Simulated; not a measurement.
# How the cohesive energy of LiNbO₃ (model structure, started from the LiNbO3 type, R3c, No. 161, 10 atoms in the cell) moves with the method

No measured value is used here.

| level (code) | value (eV/atom) | cell (Å³/atom) |
|---|---|---|
| LDA | 7.24 | 10.14 |
| PBE | … | 10.90 |
| PBEsol | 6.54 | 10.52 |
| PBE-D3(BJ) | 6.39 | 10.56 |
| r²SCAN | … | 10.58 |
| r²SCAN+rVV10 | 6.22 | 10.46 |

Fill in the missing entries.


- PBE, value (eV/atom): 6.17
- r²SCAN, value (eV/atom): 6.11

Free atoms are spin-polarised, in the lowest state found; at levels without +SOC their spin–orbit coupling is left out.  PBEsol: the free atom's electronic state is in doubt. Each level is taken at its own relaxed cell. Cutoffs differ between the levels. The program's density-functional and Hartree–Fock values are scalar-relativistic unless marked +SOC, with PAW data made under PBE.

A model structure was made by putting elements into a prototype or built by hand; here it ended with the formula and space group of a phase in our tables.
